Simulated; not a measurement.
```
Zr3Si25
1.0
    7.73501     0.00061    -0.13263
    7.73704    10.93894     0.06440
   -1.42765     4.12178    25.55039
Si Zr
100 12
Direct
  0.63397   0.24191   0.10468
  0.14750   0.22832   0.10043
  0.64047   0.74066   0.10928
  0.16270   0.72460   0.10460
  0.25739   0.36045   0.09962
  0.77697   0.35851   0.10378
  0.26934   0.85546   0.10922
  0.79167   0.85041   0.10627
  0.61162   0.00347   0.03080
  0.08821   0.00355   0.03301
  0.61906   0.51962   0.02991
  0.07506   0.53159   0.02787
  0.24118   0.11318   0.02954
  0.71426   0.14058   0.03234
  0.24162   0.63393   0.02681
  0.70422   0.66508   0.03113
  0.25102   0.16659   0.25585
  0.74516   0.17137   0.25709
  0.24908   0.66761   0.25557
  0.74564   0.67074   0.25708
  0.87677   0.29234   0.25666
  0.36981   0.29442   0.25508
  0.87339   0.79493   0.25473
  0.36954   0.79525   0.25606
  0.19012   0.95553   0.18180
  0.70090   0.95291   0.17925
  0.19290   0.44933   0.17796
  0.70360   0.44788   0.18078
  0.81520   0.08258   0.18062
  0.32497   0.07532   0.17856
  0.82165   0.57581   0.18162
  0.32958   0.56826   0.18011
  0.84157   0.10932   0.40874
  0.34570   0.10884   0.40823
  0.85153   0.60332   0.40925
  0.35441   0.59860   0.41117
  0.46558   0.23606   0.40706
  0.97251   0.23303   0.40909
  0.47537   0.72604   0.40635
  0.97437   0.72867   0.40420
  0.79936   0.88836   0.33025
  0.29756   0.88661   0.33207
  0.79811   0.38670   0.33216
  0.29324   0.39003   0.33048
  0.42590   0.01042   0.33275
  0.92231   0.01395   0.33279
  0.42351   0.51178   0.33268
  0.92099   0.51232   0.33289
  0.47138   0.00883   0.56955
  0.94182   0.04290   0.55498
  0.41932   0.56244   0.55638
  0.89764   0.50279   0.57828
  0.09333   0.15273   0.55162
  0.56404   0.15119   0.55676
  0.06383   0.63216   0.53151
  0.54189   0.68657   0.55282
  0.38788   0.83314   0.47703
  0.88154   0.82593   0.47797
  0.40310   0.32168   0.48539
  0.91521   0.32958   0.48485
  0.01857   0.94322   0.48186
  0.51717   0.95234   0.48449
  0.03258   0.46475   0.49200
  0.54661   0.43873   0.48926
  0.08160   0.14895   0.64143
  0.83646   0.39001   0.64397
  0.50243   0.74632   0.63545
  0.16533   0.93375   0.63929
  0.70820   0.26198   0.65573
  0.46366   0.56664   0.65028
  0.89630   0.91244   0.66451
  0.39206   0.27638   0.62011
  0.07088   0.57967   0.62059
  0.62193   0.09303   0.68925
  0.31807   0.40613   0.68833
  0.97547   0.71712   0.68213
  0.41460   0.02547   0.78476
  0.05561   0.36425   0.78594
  0.72396   0.70496   0.77837
  0.37034   0.86124   0.79336
  0.04920   0.18722   0.79713
  0.69295   0.53286   0.79583
  0.90430   0.87593   0.76145
  0.57879   0.20978   0.76200
  0.24064   0.54359   0.75599
  0.84327   0.01693   0.82626
  0.50706   0.35198   0.82628
  0.18136   0.68070   0.82002
  0.65973   0.96498   0.94202
  0.16631   0.34306   0.93284
  0.91790   0.58562   0.93435
  0.58246   0.80177   0.94646
  0.24133   0.13700   0.93877
  0.78172   0.45328   0.95372
  0.12681   0.82387   0.88866
  0.79081   0.15029   0.89628
  0.45906   0.47166   0.90295
  0.00745   0.94875   0.95657
  0.52973   0.27876   0.95019
  0.16687   0.65113   0.93397
  0.54211   0.90541   0.69556
  0.22583   0.23087   0.71076
  0.87311   0.55639   0.70510
  0.99954   0.05353   0.73312
  0.67126   0.38307   0.73848
  0.32309   0.72244   0.72750
  0.76975   0.82631   0.85404
  0.42120   0.17297   0.85200
  0.07363   0.51297   0.84298
  0.21366   0.99191   0.87452
  0.86988   0.32884   0.87122
  0.53842   0.66399   0.87214
```

The first 64 atoms are the substrate (Si), the rest the film (ZrSi2).

Level of theory: PBE (plane waves to 420 eV, PAW). Scalar-relativistic, without spin–orbit coupling; the runs are not spin-polarised; PBE gaps are too small against experiment. Its k-point mesh 4×3×1, Fermi–Dirac width 0.05 eV.

Describe the bonding at the interfaces and give the barriers.

A periodic stack without vacuum, ZrSi2 (1 1 0) on silicon (1 1 0) (film strained to the substrate, started from cuts of the bulks and a machine-learned relaxation; slabs Si64 and Si36Zr12, which can lie off the formulas): substrate slab Si64, film Si36Zr12, surface cells [[0, -2], [2, -2]] and [[0, -1], [3, -1]], film strained by -0.9 and +1.5 %, outermost planes Si/Si and Si/Si as cut, which need not be the usual terminations and can put a slab off its formula.
- interface area: 84.6 Å²
- period: 25.44 Å
- heights between the nearest atoms of the two slabs at the two interfaces: 1.06 and 1.79 Å
- Si–Si contacts across the interfaces within 1.22 times the sum of covalent radii: 16, mean 2.39 Å
- Si–Zr contacts across the interfaces within 1.22 times the sum of covalent radii: 2, mean 3.36 Å
- hole barrier (PBE, at the middle of a substrate layer that carries a field): 0.23 eV
- electron barrier (PBE, at the middle of a substrate layer that carries a field): 0.37 eV
- slope of the mean potential energy in the substrate: +1.3 MV/cm × e
